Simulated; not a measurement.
**ZnS: biaxial strain +3.00 %, plane normal [001], relaxed out of plane**

The reference is ZnS in the zinc blende structure (space group F-43m, No. 216; a = 5.443 Å). Axes: x, y, z lie along the cube axes.

The change: biaxial strain +3.00 %, plane normal [001], relaxed out of plane (Cartesian); in-plane vectors clamped, the third vector and the atoms free.

Computed with Kohn–Sham DFT with the PBE functional, run with PAW and 420 eV plane waves, spin-orbit coupling left out. Settings: 10×10×10 k-points, 0.05 eV Fermi–Dirac smearing.

Volume per atom: 20.64 Å³ (base 20.16 Å³)
Space group: I-4m2 (No. 119) (base F-43m (No. 216))
Shortest interatomic distance: 2.378 Å (base 2.357 Å)
Energy relative to the base (free energy F): +9.4 meV/atom
Pressure (mean of the normal stresses, compression positive): -1.62 GPa (base 0.01 GPa)
Band gap: 1.77 eV (base 2.02 eV)
Gap character: direct at Γ (base direct at Γ)
Electron mass: 0.16 mₑ (at Γ) (base 0.17 mₑ (at Γ))
Hole mass: 0.18 mₑ out of plane, 0.72 mₑ in plane (at Γ)
Valence-band top at Γ (three highest levels, from the VBM): 0.00, -0.20, -0.20 eV (base 0.00, 0.00, 0.00 eV)
Valley order (the lowest conduction-band minima on the path, energy above the VBM, named in the base's zone): Γ 1.77 eV; L along [1-1-1] 3.04 eV; X along [001] 3.20 eV (base Γ 2.02 eV; L along ⟨111⟩ 3.26 eV; X along ⟨100⟩ 3.45 eV)
Out-of-plane strain: -3.52 %
Ratio −ε⊥/ε∥: 1.17
Mean in-plane stress (compression positive): -2.4 GPa

Final structure (turned so that z lies along the plane normal):

```yaml
crystal:
  lattice:
    - [3.96457, 0.00000, 0.00000]
    - [0.00000, 3.96457, 0.00000]
    - [1.98228, -1.98228, 2.62590]
  atoms:
    - { symbol: Zn, position: [0.00000, 0.00000, 0.00000] }
    - { symbol: S, position: [0.75000, 0.75000, 0.50000] }
```

Cost of the whole job for the changed cell (relaxation, final SCF and bands): roughly 22 core-seconds.

Effective masses come from finite differences of ±0.01 Å⁻¹. Whether these cells are dynamically stable was not tested. k-point labels follow each cell's own Brillouin zone.
